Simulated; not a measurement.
These are PBE (plane waves to 420 eV, PAW) values and carry that method's errors.

Electrostatic potential energy of an electron, averaged over planes parallel to the surface, in eV from the Fermi level, for N on the 1x1 (111) surface of fcc Ni, ferromagnetic, one in a 1x1 cell, started at the site 'hollow Ni-Ni-Ni over Ni at depth 2.0 Å':

| z (Å) | V (eV) |
|---|---|
| 5.38 | 5.07 |
| 5.67 | 5.07 |
| 5.95 | 5.06 |
| 6.23 | 5.06 |
| 6.52 | 5.06 |
| 6.80 | 5.04 |
| 7.08 | 5.02 |
| 7.37 | 4.97 |
| 7.65 | 4.86 |
| 7.93 | 4.63 |
| 8.22 | 4.16 |
| 8.50 | 3.16 |
| 8.78 | 1.04 |
| 9.07 | -5.02 |
| 9.35 | -14.26 |
| 9.63 | -20.24 |
| 9.92 | -19.00 |
| 10.20 | -11.39 |
| 10.48 | -3.00 |
| 10.77 | -0.49 |
| 11.05 | -4.82 |
| 11.33 | -13.77 |
| 11.62 | -20.13 |
| 11.90 | -19.52 |
| 12.18 | -12.33 |
| 12.47 | -3.64 |
| 12.75 | -0.35 |
| 13.03 | -3.64 |
| 13.32 | -12.31 |
| 13.60 | -19.45 |
| 13.88 | -19.99 |
| 14.17 | -13.55 |
| 14.45 | -4.54 |
| 14.73 | 0.01 |
| 15.02 | -0.96 |
| 15.30 | -7.87 |
| 15.58 | -17.22 |
| 15.87 | -21.92 |
| 16.15 | -19.71 |
| 16.43 | -13.97 |
| 16.72 | -12.13 |
| 17.00 | -12.18 |
| 17.28 | -7.01 |
| 17.57 | 1.07 |
| 17.85 | 5.47 |
| 18.13 | 6.71 |
| 18.42 | 7.17 |
| 18.70 | 7.34 |
| 18.98 | 7.40 |
| 19.27 | 7.42 |
| 19.55 | 7.43 |
| 19.83 | 7.44 |
| 20.12 | 7.44 |
| 20.40 | 7.44 |
| 20.68 | 7.44 |
| 20.97 | 7.44 |
| 21.25 | 7.44 |

Slab: 5 atoms, 6.0 Å thick at the start under the adsorbate (thin: gaps and levels are the slab's own); k 14x14x1, smearing 0.1 eV, dipole-corrected; 2 atoms held, the rest relaxed; start symmetry kept, larger cells not searched; spin-polarised, no spin-orbit, no U, no dispersion correction. At the end it is bonded to 3 Ni. In PBE this state lies 0.07 eV over the lowest of the starts that converged ('bridge Ni-Ni (span 2.5 Å)').

Task: The surface cell has an area of 5.36 Å². What dipole along the normal does the step between the two vacuum levels imply?

Result: the top vacuum level lies 2.37 eV above the bottom one; p = −ε₀ A ΔV (ε₀ = 0.005526 e/(V·Å)) gives -0.07 e·Å a cell.
